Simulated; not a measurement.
**Pulling apart hcp Mg on a (10-11) plane**

A periodic column of 10 atoms of hcp Mg on a (10-11) plane, 12.2 Å high with a cross-section of 18.79 Å², is opened rigidly by δ between two planes (Mg and Mg) that lie 2.04 Å apart in the crystal; no atom relaxes. E is the energy per area over the closed crystal. It reaches 1.25 J/m² at δ = 3.5 Å and 1.276 J/m² at 7 Å, which is taken as W, the work of separation into unrelaxed faces. Rose's binding relation, made for metals, has E = W·[1 - (1 + t)·exp(-t)] with t = δ/λ, so each row gives a t, and t should be a line through zero in δ. At large t a small error in W moves t much: 1 % in W is about 0.05 at t = 3. Method: PBE (plane waves to 420 eV, PAW). All rows share a 13×7×4 k mesh and Fermi-Dirac smearing of 0.1 eV (energies taken to zero smearing), without spin polarisation or spin-orbit coupling.

```
δ (Å)     t  E (J/m²)
-----  ----  --------
0.30   0.41     0.083
0.45   0.63     0.169
0.60   0.85     0.269
0.80   1.15     0.409
1.00   1.46     0.546
1.70      ?         ?
```

The 5 complete rows are fitted with a straight line, t against δ. With u = δ - 0.63, the rows have u = -0.33000, -0.18000, -0.03000, 0.17000, 0.37000. Means: u 0, t 0.900. About the means, the sum of products is 0.46150 and the sum of squares of u is 0.30800; the slope is their ratio. Least squares gives t = 0.900 + 1.498·u. Residuals (row less fit): 0.004, 0.000, -0.005, -0.005, 0.006; standard error 0.006 (degrees of freedom: 3). The slope gives λ = 0.67 Å, and the line's value at δ = 0 is -0.04, where the relation has zero. The relation's largest opening stress is W/(e·λ) = 1.276/(2.718 × 0.67) × 10 = 7 GPa; the steepest step between computed openings has 7 GPa.

### Question
Predict the withheld t at δ = 1.70 from the fit, and compare with the calculation.

### Answer
u = 1.07000, so t = 0.900 + 1.498 × 1.07000 = 2.503. The calculation gives 2.56, 0.057 above the prediction (2.7 % of the range of t in the table). The row lies outside the fitted rows, so this is an extrapolation.

 Openings of 0.15, 1.3, 2.2 and 2.8 Å were run too and aren't shown. Only series are tabulated where E rises all the way to W of 0.6 J/m² or more and the shown t lie near a line through zero, so the table doesn't show how often the relation holds.

In energy, the predicted t means E = 1.276 × [1 - (1 + 2.50)·exp(-2.50)] = 0.91 J/m², against 0.92 J/m² from the run.

Each row is one calculation, so residuals can be the form's limits or numerical noise.
